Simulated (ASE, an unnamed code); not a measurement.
One thermal frame of CdGeAs2, cell Cd16Ge16As32, held well above this temperature first and then studied as a liquid above the compound's melting point [in the CHGNet run: it was liquid; mean temperature 1047 K (target 1020 K); density 4.74 g/cm³, volume +18 % from the start crystal's], 1020 K, computed in the unnamed code (plane waves, PAW) at several levels on the same positions and k-sampling (one point, (1/4, 1/4, 1/4)); no spin polarisation or spin-orbit coupling.

The frame comes from MD with CHGNet (ASE). The base level is PBE (cutoff 420 eV), whose static pressure on this k-sampling is -0.1 GPa. On the run's last frame a denser k-mesh moved the forces by 0.061 eV/Å rms, the static pressure by -0.02 GPa and the free energy by -3 meV/atom, which is about how far such values are converged. CHGNet's forces on these frames are only 0.74 times the DFT ones, so this liquid frame may differ in structure from those that DFT's own dynamics would give at this temperature. That check is the base level's. Differences between levels on one k-sampling err less than the absolute values. Cutoffs of the other levels: 500 eV for r2SCAN, the files' default (420 eV for most) otherwise. Volume per atom 29.30 Å³.

```
level   static pressure less the base's (GPa)  rms force change from the base (eV/Å)                             cost
------  -------------------------------------  -------------------------------------  -------------------------------
PBE                                         0                                      0                           (base)
r2SCAN                                   -1.5                                   0.13    around 5 core-minutes (rough)
PBEsol                                   -2.2                                   0.08  around 2.1 core-minutes (rough)
LDA                                      -3.5                                   0.14  around 2.0 core-minutes (rough)
```

The unnamed code is an electronic-structure program.
